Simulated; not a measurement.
# Ir, response to strain

Consider Ir in the fcc (Cu type) structure (space group Fm-3m, No. 225; a = 3.8450 Å; relaxed with 0.1 eV smearing). Axes: x, y, z lie along the cube axes.

Strains are applied to the cell and any free atomic positions relax.

All numbers come from r2SCAN/PAW, spin-orbit coupling left out.

Candidates:
(a) uniaxial strain ε_zz = +1.00 %
(b) uniaxial strain ε_zz = +2.50 %
(c) uniaxial strain ε_zz = +2.00 %
(d) uniaxial strain ε_zz = +0.50 %

Notes on the quantities. energy relative to the base: free energy F.

**Question.** Order them by energy relative to the base, highest first.

**Answer.** (b) uniaxial strain ε_zz = +2.50 % (+17 meV/atom), (c) uniaxial strain ε_zz = +2.00 % (+11 meV/atom), (a) uniaxial strain ε_zz = +1.00 % (+2.7 meV/atom), (d) uniaxial strain ε_zz = +0.50 % (+0.7 meV/atom)

Stability against distortions was not tested. The final runs are not spin-polarised.
